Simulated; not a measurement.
Worked example: self-consistent single point of CaCl2 (Pnnm, 6 atoms in the cell) in the unnamed code.

Method: HSE06, default PAW files made with PBE (plane waves; the unnamed code).

```
CaCl2
1.0
    6.20344     0.00000     0.00000
    0.00000     6.35511     0.00000
    0.00000     0.00000     4.10733
Ca Cl
2 4
Cartesian
  3.10172   3.17755   2.05367
  0.00000   0.00000   0.00000
  4.85040   1.11430   2.05367
  1.35303   5.24080   2.05367
  1.74869   2.06325   0.00000
  4.45475   4.29186   0.00000
```

Reference input (self-consistent single point, DFT, HSE06, plane waves, default PAW files made with PBE): basis.ecutwfc = 420 eV; kpoints.mp_grid.grid = 4 3 5; hamiltonian.xc = hse06; hamiltonian.pseudopotentials = {kind: paw} (the program's default PAW files); scf.occupations.method = fixed. This run's input differs from it in these lines:

Unnamed-code input:
```diff
@@ -16,3 +16,3 @@
 kpoints:
-  mp_grid: { grid: [4, 3, 5] }
+  mp_grid: { grid: [4, 3, 5], shift: [0.5, 0.5, 0.5] }
 hamiltonian:
```

Output, abridged:

```
   [... inner SCF lines left out ...]
SCF 1 stopped early in 2 iterations: F = -7966.096962 eV  dr2 = 7.73e-5
Functional: x = pbe(κ = 0.804, μ = 0.2195149727645171) + 0.25 (exact − pbe) at short range (hse, ω = 0.20786987370883472 Å⁻¹), c = pbe(β = 0.06672455060314922); HSE06 as pw.x's `hse` composes it (authors' and Libxc's form: `xc: wpbeh`)
Exchange kernel: α = 0.2500, screened, ω = 0.2079 Å⁻¹, Wigner–Seitz truncation, v(0) = 1045.6246 eV·Å³, q-mesh 4×3×5, nearest image of the exchange supercell L = 19.07 Å, pair-density grid 30×32×24, without the augmentation charges, whose exchange [...]
SCF 2 stopped early in 6 iterations: F = -7970.897708 eV  dr2 = 5.26e-7
hybrid outer 1: dexx = +1.448e-2 eV, tail = 2.43e-5 eV
Exchange kernel: α = 0.2500, screened, ω = 0.2079 Å⁻¹, Wigner–Seitz truncation, v(0) = 1045.6246 eV·Å³, q-mesh 4×3×5, nearest image of the exchange supercell L = 19.07 Å, pair-density grid 30×32×24, without the augmentation charges, whose exchange [...]
SCF 3 converged in 4 iterations: F = -7970.897710 eV  dr2 = 2.75e-10
hybrid outer 2: dexx = +4.728e-7 eV, tail = 8.16e-9 eV, Δε = 7.68e-4 eV (about 1.49e-5 eV left of the loop's levels), ΔF = 2.19e-4 eV/Å (tail 7.64e-5)
the search or the solves at the SCF's close seem to have found levels that the self-consistency loop had missed (the run counts 1) …
hybrid SCF converged: 2 outer / 10 inner (+2 warm-up), last move |dexx| = 4.73e-7 eV, tail = 8.16e-9 eV
Stability not checked (fock_operator)
Free energy (F): -7970.897711 eV
Frozen-core exchange: fock
Internal energy: -7970.897711 eV  (E = F + TS)
E sigma→0 (E₀):  -7970.897711 eV
Fermi energy:    0.985021 eV
--- Forces (eV/Å), atoms counted from 1 ---
   [... lines left out ...]
  atom   6  Cl     0.06829775     0.01784560     0.00000000
--- Stress (GPa, compression-positive) ---
        2.225380       0.000000       0.000000
        0.000000       2.272529       0.000000
        0.000000       0.000000       2.568023
  P = ⅓ Tr σ = 2.3553 GPa (23.553 kbar)
  The stress holds the Pulay correction. Without it, at fixed plane waves, as pw.x and ABINIT print it: P = 2.3537 GPa
```

The run converged, with 12 iterations in all over 3 SCF loops. Against the reference run the free energy stays essentially unchanged (within 1 meV/atom), the pressure stays at 2.36 GPa, the largest force stays at 0.071 eV/Å and the gap on the mesh goes from 7.000 to 7.391 eV.

The starting cell comes from a database of computed structures (which also holds hypothetical and non-ambient phases and stackings), without a prior relaxation at this level. Its lattice was rescaled by a random factor within 2.5 % of one. The unnamed code's pressure includes its estimate of the finite-basis (Pulay) stress. Another mesh or the band path of this cell gives a smaller gap, so this value is not converged in the mesh.

Cost on one core of a shared machine: roughly 80 s.
